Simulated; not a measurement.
Start of a relaxation of (BeTe)14/(MgS)6 zinc blende (110) superlattice on Si (MgS held in this type, which need not be the stable form):

```
CELL_PARAMETERS angstrom
      3.86904     0.00000     0.00000
      0.00000     5.46735     0.00000
      0.00000     0.00000    41.11936
ATOMIC_POSITIONS crystal
  Be 0.00000 0.00000 0.00000
  Te 0.50000 0.25000 0.00000
  Be 0.50000 0.50000 0.04982
  Te 0.00000 0.75000 0.04982
  Be 0.00000 0.00000 0.09965
  Te 0.50000 0.25000 0.09965
  Be 0.50000 0.50000 0.14947
  Te 0.00000 0.75000 0.14947
  Be 0.00000 0.00000 0.19930
  Te 0.50000 0.25000 0.19930
  Be 0.50000 0.50000 0.24912
  Te 0.00000 0.75000 0.24912
  Be 0.00000 0.00000 0.29895
  Te 0.50000 0.25000 0.29895
  Be 0.50000 0.50000 0.34877
  Te 0.00000 0.75000 0.34877
  Be 0.00000 0.00000 0.39860
  Te 0.50000 0.25000 0.39860
  Be 0.50000 0.50000 0.44842
  Te 0.00000 0.75000 0.44842
  Be 0.00000 0.00000 0.49825
  Te 0.50000 0.25000 0.49825
  Be 0.50000 0.50000 0.54807
  Te 0.00000 0.75000 0.54807
  Be 0.00000 0.00000 0.59789
  Te 0.50000 0.25000 0.59789
  Be 0.50000 0.50000 0.64772
  Te 0.00000 0.75000 0.64772
  Mg 0.00000 0.00000 0.69784
  S  0.50000 0.25000 0.69784
  Mg 0.50000 0.50000 0.74825
  S  0.00000 0.75000 0.74825
  Mg 0.00000 0.00000 0.79865
  S  0.50000 0.25000 0.79865
  Mg 0.50000 0.50000 0.84906
  S  0.00000 0.75000 0.84906
  Mg 0.00000 0.00000 0.89947
  S  0.50000 0.25000 0.89947
  Mg 0.50000 0.50000 0.94988
  S  0.00000 0.75000 0.94988
```

Method: PBE (plane waves to 420 eV, PAW). Scalar-relativistic, without spin–orbit coupling. Its k-point mesh 6×5×1, Fermi–Dirac width 0.01 eV.

Held fixed: cell quantities a, b, angles; free forces relaxed under 0.02 eV/Å.

Q: What does it relax into, and how much energy is released?

A: The energy falls by 1.351 eV, and the end has space group Pmn2_1, which the start had and the run cannot lower.

```
CELL_PARAMETERS angstrom
      3.86904     0.00000     0.00000
      0.00000     5.46735     0.00000
      0.00000     0.00000    41.08717
ATOMIC_POSITIONS crystal
  Be 0.00000 0.97546 0.99863
  Te 0.50000 0.23263 0.00287
  Be 0.50000 0.47612 0.05186
  Te 0.00000 0.73320 0.04980
  Be 0.00000 0.97502 0.09990
  Te 0.50000 0.23225 0.10091
  Be 0.50000 0.47517 0.15036
  Te 0.00000 0.73258 0.14983
  Be 0.00000 0.97499 0.19959
  Te 0.50000 0.23241 0.19986
  Be 0.50000 0.47507 0.24946
  Te 0.00000 0.73250 0.24931
  Be 0.00000 0.97504 0.29898
  Te 0.50000 0.23247 0.29908
  Be 0.50000 0.47504 0.34874
  Te 0.00000 0.73247 0.34864
  Be 0.00000 0.97507 0.39826
  Te 0.50000 0.23250 0.39841
  Be 0.50000 0.47499 0.44813
  Te 0.00000 0.73241 0.44786
  Be 0.00000 0.97517 0.49736
  Te 0.50000 0.23258 0.49789
  Be 0.50000 0.47502 0.54782
  Te 0.00000 0.73225 0.54681
  Be 0.00000 0.97612 0.59586
  Te 0.50000 0.23320 0.59792
  Be 0.50000 0.47546 0.64909
  Te 0.00000 0.73263 0.64485
  Mg 0.00000 0.03951 0.69778
  S  0.50000 0.30475 0.69506
  Mg 0.50000 0.54177 0.74637
  S  0.00000 0.80746 0.74849
  Mg 0.00000 0.04238 0.79917
  S  0.50000 0.30923 0.79765
  Mg 0.50000 0.54238 0.84854
  S  0.00000 0.80923 0.85007
  Mg 0.00000 0.04177 0.90134
  S  0.50000 0.30746 0.89923
  Mg 0.50000 0.53951 0.94993
  S  0.00000 0.80475 0.95266
```
